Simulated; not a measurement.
Effect of x(Te) = 0.833, 10 atoms, R-3m on Bi2Se3

The reference is Bi$_{2}$Se$_{3}$ in the Bi2Te3 type structure (space group R-3m, No. 166; a = 4.1443 Å, c = 28.4480 Å (hexagonal axes)).

The other end (x = 1) is Bi₂Te₃ (space group R-3m, No. 166): 33.65 Å³/atom, gap 0.26 eV.

It is then changed as follows: Te replaces 83.3 % of the Se, ordered in a cell of 10 atoms (starting symmetry R-3m) and fully relaxed.

Level of theory: PBE-D3(BJ), PAW, cutoff 420 eV, without spin-orbit coupling. k-mesh 9×9×9 (Γ-centred); smearing 0.05 eV (Fermi–Dirac).

The volume per atom goes up by 4.47 Å³ to 32.68 Å³ and the density rises by 0.18 g/cm³, from 7.71 g/cm³ to 7.89 g/cm³. The shortest interatomic distance rises by 0.196 Å (2.863 Å → 3.059 Å) and the band gap increases by 0.01 eV to 0.17 eV. The gap character (in this cell's own zone, which can be folded) stays direct at Γ. The mixing energy comes out as -7 meV/atom and the deviation of the volume from the linear (Vegard-type) interpolation amounts to -0.2 %. The bowing parameter b of this ordering, from Eg = [1−x] Eg[0] + x Eg[1] − b x [1−x], is 0.5 eV.

Each cell is one ordered arrangement of few atoms, which overstates ordering effects compared with a random alloy. With Bi and Te present, leaving out spin-orbit coupling can change the band edges. Whether these cells are dynamically stable was not tested. A zero or small gap of Bi4Te5Se, Bi2Se3 and Bi2Te3 can be the functional's error rather than a property of the material.
